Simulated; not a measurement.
Start from SrCl2 in the fluorite structure (space group Fm-3m, No. 225).

```
SrCl2
1.0
    0.00000     3.52050     3.52050
    3.52050     0.00000     3.52050
    3.52050     3.52050     0.00000
Sr Cl
1 2
Direct
  0.00000   0.00000   0.00000
  0.25000   0.25000   0.25000
  0.75000   0.75000   0.75000
```

Cartesian axes are those of the cell as printed.

The values are results of PBE, no spin-orbit coupling, not measurements.

Modification: the cell is scaled by 1.0100 in all directions; the atoms relax in the strained cell.

**Question.** Predict the stress tensor and what it implies for the stiffness.

**Answer.** Stress of the strained cell less that of the base (GPa, compression positive):
```
  -0.94    0.00    0.00
   0.00   -0.94    0.00
   0.00    0.00   -0.94
```

Then B = −ΔP/(ΔV/V₀) with ΔV/V₀ = 0.0303 gives secant stiffness values (nonlinear terms included at this strain): B ≈ 31 GPa.

Stability against distortions was not tested.
